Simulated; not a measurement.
(Mg,Zn)S: MgZn₃S₄

A 16-atom cell of (Mg,Zn)S started in the zinc blende structure, site fractions Mg 0.250, Zn 0.750, short-range order -0.11 among the nearest mixed sites (0 is random, a negative value favours unlike neighbours), space group Amm2 at the end, an ordered arrangement that its symmetry holds.

The mixing enthalpy is taken against the end members in the zinc blende type (which need not be the stable form of MgS), relaxed in the same cell and mesh.

Method: PBE (plane waves to 420 eV, PAW). No spin–orbit coupling; PBE gaps are too small against experiment. Its k-point mesh 4×4×4, Fermi–Dirac width 0.01 eV.

```
Item                                                                                                    Value
----------------------------------------------------------  -------------------------------------------------
volume per atom                                                                                      20.89 Å³
S–Zn bonds                                                       2.370 Å on average, from 2.347 to 2.388 (24)
Mg–S bonds                                                        2.430 Å on average, from 2.421 to 2.440 (8)
mixing enthalpy per site of the mixed sublattice                                                       21 meV
departure of the mean lattice parameter from Vegard's line  under 0.15 %, inside the noise of the relaxations
PBE gap over the mesh and listed points off it                                                        2.18 eV
```

```yaml
crystal:
  lattice:
    - [0.00000, 5.50806, 5.50806]
    - [5.51185, 0.00186, 5.50619]
    - [5.51185, 5.50619, 0.00186]
  atoms:
    - { symbol: Mg, position: [0.00001, 0.99999, 0.99999] }
    - { symbol: Zn, position: [0.00046, 0.00000, 0.50000] }
    - { symbol: Zn, position: [0.00046, 0.50000, 0.00000] }
    - { symbol: Mg, position: [0.00001, 0.49999, 0.49999] }
    - { symbol: Zn, position: [0.49978, 0.00022, 0.00022] }
    - { symbol: Zn, position: [0.49955, 0.00000, 0.50000] }
    - { symbol: Zn, position: [0.49955, 0.50000, 0.00000] }
    - { symbol: Zn, position: [0.49978, 0.50022, 0.50022] }
    - { symbol: S, position: [0.12768, 0.12789, 0.12789] }
    - { symbol: S, position: [0.13072, 0.11928, 0.61928] }
    - { symbol: S, position: [0.13072, 0.61928, 0.11928] }
    - { symbol: S, position: [0.12768, 0.62789, 0.62789] }
    - { symbol: S, position: [0.61654, 0.12789, 0.12789] }
    - { symbol: S, position: [0.62526, 0.12474, 0.62474] }
    - { symbol: S, position: [0.62526, 0.62474, 0.12474] }
    - { symbol: S, position: [0.61654, 0.62789, 0.62789] }
```
